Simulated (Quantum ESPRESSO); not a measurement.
Quantum ESPRESSO 7.5, DFT, PBE, plane waves, SSSP 1.1.2 efficiency PBE: Pt(111) slab of 9 layers, 1x1 (Pt9), unrelaxed, 9 atoms. Basis and mesh were picked for this test and aren't claimed converged.

- cell: 2.77, 2.77, 32.12 Å; 90, 90, 60°
- task: scf
- k mesh: 6×6×1
- ecutwfc: 45 Ry
- ecutrho: 360 Ry
- occupations: smearing
- smearing: mv
- degauss: 0.02 Ry
- conv_thr: 9e-09 Ry
- tprnfor: true
- tstress: false
- k-point pools (-nk): 4
- diagonalization: david (default)
- mixing_mode: plain (default)
- mixing_beta: 0.7 (default)
- mixing_ndim: 8 (default)
- k-points computed: 7
- bands: 86
- electrons: 144
- G-vectors of the density: 166543
- FFT grid: 36×36×375
- symmetry operations: 12

It runs on a single node (AMD EPYC (Zen 5), 96 cores on 1 socket, no SMT, 12 L3 cache groups; 94 cores' worth of CPU time may be used).

Times are wall-clock medians of two to five runs, from launch to exit, with nothing else on the machine. Unless noted, each process is bound to its own block of adjacent cores. Build: conda-forge: Open MPI 5.0, OpenMP, OpenBLAS 0.3.34 (pthreads), FFTW, ScaLAPACK, ELPA. Other compilers and libraries give other times. Scratch files lie in a memory file system.

Started as
```bash
OMP_NUM_THREADS=1 mpirun -np 48 pw.x -nk 4 -in pw.in
```
(48 ranks, diagonalization = david (default)) it takes 6.0 s and 22 SCF iterations.

Task: Estimate the wall time with diagonalization = paro.

Result: About 10.0 s (2 runs within 1 %): 1.7× as long. The largest move is in the rest of the band solver (c_bands and wfcinit less FFTs, projectors and separately timed diagonalisation: overlaps, rotations, waiting): 1.0 s to 4.6 s. Part of this move is bookkeeping: paro's subspace diagonalisation has no timer of its own and is counted in the 4.6 s, while david's (another 1.0 s) is left out. Change in the result: energy equal as printed, forces (largest component) 0.31 meV/Å.
